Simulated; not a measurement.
## ZnS, thickness series

Consider ZnS in the wurtzite structure (space group P6_3mc, No. 186; a = 3.845 Å, c = 6.306 Å). Axes: x lies along a and z along c of the hexagonal cell.

Free-standing slabs (4 atom(s) a layer) normal to the y axis with 15 Å of vacuum; in-plane cell held at bulk.

All numbers come from plane-wave PAW DFT at the PBE level (unnamed code 420 eV), no spin-orbit coupling, earlier PAW set.

Candidates:
(a) 1 layer
(b) 2 layers
(c) 4 layers

Before the change:

- Band gap = 2.07 eV

Question: Order them by band gap, lowest first.

Answer: (c) 4 layers (2.18 eV), (b) 2 layers (2.35 eV), (a) 1 layer (2.72 eV)

Whether these cells are dynamically stable was not tested.
